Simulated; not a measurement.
K2S, response to strain

The reference is K$_{2}$S in the anti-fluorite structure (space group Fm-3m, No. 225; a = 7.3360 Å). Axes: x, y, z lie along the cube axes.

Strains are applied to the cell and any free atomic positions relax; under biaxial strain the out-of-plane vector relaxes too.

Level of theory: DFT with PBEsol, PAW potentials and a 420 eV plane-wave cutoff, no spin-orbit coupling.

Notes on the quantities. energy relative to the base: free energy F; in-plane stress: mean in-plane stress (compression positive).

```csv
change,energy relative to the base,volume per atom,in-plane stress
base,0 meV/atom,32.90 Å³,–
"biaxial strain −2.50 %, plane normal [111], relaxed out of plane",+4.5 meV/atom,32.00 Å³,+0.9 GPa
"biaxial strain −2.08 %, plane normal [111], relaxed out of plane",+3.1 meV/atom,32.15 Å³,+0.7 GPa
"biaxial strain −1.25 %, plane normal [111], relaxed out of plane",+1.1 meV/atom,32.44 Å³,+0.4 GPa
"biaxial strain −0.83 %, plane normal [111], relaxed out of plane",+0.5 meV/atom,(withheld),(withheld)
"biaxial strain +0.42 %, plane normal [111], relaxed out of plane",+0.1 meV/atom,33.07 Å³,-0.1 GPa
"biaxial strain +0.83 %, plane normal [111], relaxed out of plane",+0.5 meV/atom,33.22 Å³,-0.3 GPa
"biaxial strain +1.25 %, plane normal [111], relaxed out of plane",+1.0 meV/atom,33.38 Å³,-0.4 GPa
"biaxial strain +1.67 %, plane normal [111], relaxed out of plane",+1.8 meV/atom,33.54 Å³,-0.5 GPa
"biaxial strain +2.50 %, plane normal [111], relaxed out of plane",+4.1 meV/atom,33.84 Å³,-0.8 GPa
```

Q: Some entries are withheld; estimate them.

A: 
- biaxial strain −0.83 %, plane normal [111], relaxed out of plane, volume per atom: 32.59 Å³
- biaxial strain −0.83 %, plane normal [111], relaxed out of plane, in-plane stress: +0.3 GPa

No phonon test of stability was made.
